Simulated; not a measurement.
**Worked energetics: alpha-Al2O3(0001), fully hydroxylated**

System: alpha-Al2O3(0001), fully hydroxylated, 3 oxygen layers in a 8.3 x 8.3 Å surface cell, sampled on 1x1x1. Level of theory: PBE-D3(BJ) (plane waves to 420 eV, PAW). The slab states were run without spin polarisation. No spin-orbit coupling. No Hubbard U. Saddle heights at 0 K without zero-point terms (NEB or saddle search) between ends relaxed from single starting guesses; cell and mesh not converged. The saddle order is not shown.

Step: H2O attacks the fragment of TaF5 (twice exchanged) and HF forms, starting from the surface left by an earlier step (the surface fragment of TaF5 exchanges a second ligand with a neighbouring O-H group), after HF has left.

The adsorption energy of H2O at the start, against the free H2O and the surface before it arrives, is -0.16 eV.

Total energies of the cell in eV (only differences have meaning):

| state | energy (eV) |
|---|---|
| start | -35037.993 |
| top of the barrier | -35037.417 |
| end | -35037.839 |

Task: Work out the barrier, the reaction energy, the back barrier, whether reaction or desorption wins, the rate at 673 K and the temperature at which it reaches one per second, for an assumed prefactor of 1e13 per second.

Result: Barrier = -35037.417 - (-35037.993) = 0.58 eV. Reaction energy = -35037.839 - (-35037.993) = +0.15 eV. Back barrier = -35037.417 - (-35037.839) = 0.42 eV.
Against the free H2O and the slab the top lies at adsorption energy + barrier = -0.16 + 0.58 = +0.42 eV, above the separated reactants, so on energy alone an adsorbed molecule leaves more readily than it reacts.
With equal prefactors, reaction over desorption at 673 K = exp((0.16 - 0.58) / 0.0580) = about 10^-3.1; desorption usually has the larger prefactor, which lowers this ratio.
With an assumed prefactor of 1e13 per second, the rate at 673 K (kT = 0.0580 eV) is 1e13 x exp(-0.58 / 0.0580) = about 10^8.7 per second, and it reaches one per second at T = 0.58 / (8.617e-5 x ln 1e13) = about 220 K. This rate is for a molecule that stays adsorbed; most leave first. A hydrogen atom moves in this step, so zero-point energy and tunnelling, left out here, usually make it faster, above all at low temperature.

Here TaF5 is the monomer.
